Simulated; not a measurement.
Results of BLYP (PAW) for cubic perovskite BaHfO3.

Settings: plane-wave cutoff 520 eV, 8×8×8 k mesh, Fermi–Dirac smearing 0.01 eV, scalar-relativistic PAW data made under PBE.

Computed points:

```json
[
 {"V (Å³/atom)": "14.408", "E − E_lowest (meV/atom)": "28.19"},
 {"V (Å³/atom)": "14.714", "E − E_lowest (meV/atom)": "12.05"},
 {"V (Å³/atom)": "15.021", "E − E_lowest (meV/atom)": "2.89"},
 {"V (Å³/atom)": "15.327", "E − E_lowest (meV/atom)": "0.00"},
 {"V (Å³/atom)": "15.634", "E − E_lowest (meV/atom)": "2.74"},
 {"V (Å³/atom)": "15.941", "E − E_lowest (meV/atom)": "10.54"},
 {"V (Å³/atom)": "16.247", "E − E_lowest (meV/atom)": "22.86"}
]
```

**Question.** What bulk modulus B0 and pressure derivative B′ does a third-order Birch–Murnaghan fit give?

**Answer.** V0 = 15.326 Å³/atom, B0 = 147 GPa, B′ = 4.4 (fit to the energies at full precision).

Measured, for comparison: equilibrium volume per atom 14.51 Å³/atom (room temperature, no zero-point or thermal correction; as tabulated in Zhao et al. (2008), arXiv:0809.3506). The computed equilibrium volume is larger than the measured one.

Spin–orbit coupling is not included.

The computed numbers hold no vibrational or temperature effects.
